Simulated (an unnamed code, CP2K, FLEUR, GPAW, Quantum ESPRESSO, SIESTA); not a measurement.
## Y (P1, 4 atoms in the cell) computed with different codes at matched settings

Self-consistent single point, at a second geometry (lattice scaled by 0.98). First geometry:

```xyz
4
Lattice="3.6212 0.0000 0.0000 -1.8106 3.1361 0.0000 0.0000 0.0000 11.6513" Properties=species:S:1:pos:R:3 pbc="T T T"
Y      0.0347    -0.0446     0.0805
Y      0.0412     0.0321     5.8393
Y      0.0144     2.0402     2.7537
Y      1.7203     1.1084     8.8034
```

Shared settings, as the unnamed code writes them: kpoints.mp_grid.grid = 6 6 2; scf.occupations.method = fermi_dirac; scf.occupations.width = 0.1 eV. Potentials and cutoffs stand in the table.

```tsv
code	model	ΔF from the first geometry (meV/atom)	pressure (GPa)	largest force (eV/Å)	cutoff
Quantum ESPRESSO	PBE, PseudoDojo standard norm-conserving (PBE) pseudopotentials	9.8	2.08	0.858	75 Ry
GPAW	PBE, GPAW PAW datasets PBE (gpaw-data 1.0.1)	9.5	2.02	0.854	600 eV
CP2K	PBE, GPW, DZVP-MOLOPT-SR-GTH basis, GTH-PBE potentials (GTH_POTENTIALS)	12.1	2.32	0.885	grid 500 Ry
SIESTA	GGA PBE, numerical atomic orbitals DZP, PseudoDojo PBE standard norm-conserving potentials (rewritten from UPF to PSML)	8.9	2.08	0.890	grid 350 Ry
FLEUR	PBE, all-electron FLAPW (FLEUR), scalar-relativistic valence	10.0	–	0.862	Kmax 3.8 1/bohr
unnamed code	PBE, PAW files	9.6	2.06	0.856	default
```

Size of the force on each atom (eV/Å): Sizes of forces hide their directions.

```json
[
 {"code": "Quantum ESPRESSO", "Y1": "0.598", "Y2": "0.158", "Y3": "0.858", "Y4": "0.187"},
 {"code": "GPAW", "Y1": "0.595", "Y2": "0.157", "Y3": "0.854", "Y4": "0.187"},
 {"code": "CP2K", "Y1": "0.620", "Y2": "0.167", "Y3": "0.885", "Y4": "0.183"},
 {"code": "SIESTA", "Y1": "0.620", "Y2": "0.161", "Y3": "0.890", "Y4": "0.195"},
 {"code": "FLEUR", "Y1": "0.601", "Y2": "0.158", "Y3": "0.862", "Y4": "0.188"},
 {"code": "unnamed code", "Y1": "0.597", "Y2": "0.157", "Y3": "0.856", "Y4": "0.187"}
]
```

A dash marks a value that a program does not give, or that is left out as unsure.

The spread over the programs that give each value: ΔF from the first geometry within 3.2 meV/atom; pressure within 0.30 GPa; largest force within 0.036 eV/Å.

CP2K and SIESTA use small atom-centred bases, whose incompleteness enters pressures, forces and empty levels differently from a plane-wave cutoff. FLEUR treats all electrons, but the usual bases taken here (sphere radii, linearisation, local orbitals, empty states) were not tested for convergence, so the values are no reference for the others. The unnamed code's pressure is given at a fixed set of plane waves, as the other plane-wave codes print theirs.

The starting cell was generated: these elements placed on a structure prototype, without a prior relaxation; it need not be a known phase or ordering of this composition. Its atoms were displaced at random from the sites of space group no. 194. For this run, on top of that: lattice scaled by 0.98.

Keys are those of the unnamed code.
